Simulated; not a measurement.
MgSe (Fm-3m), PBEsol, rigid bands: N_c = 1.27e19 cm⁻³ at 300 K and an electron conductivity mass of 0.295 mₑ.

**Question.** For 1e17 electrons per cm³ at 300 K, place the Fermi level, estimate the Seebeck coefficient of a parabolic band with constant τ, and give mobility and conductivity for τ = 20 fs.

**Answer.** The level lies k_BT ln(N_c/n) = 0.125 eV below the conduction-band minimum. S ≈ −(k_B/e)[ln(N_c/n) + 5/2] = -633 μV/K, against -632 μV/K from the full bands (mean over directions). μ = eτ/m = 119 cm²/(V·s) and σ = neμ = 1.91 S/cm. τ is assumed, not computed.

Band transport and this doping are assumed; polarons and phonon drag are left out. Spin-orbit coupling is left out.
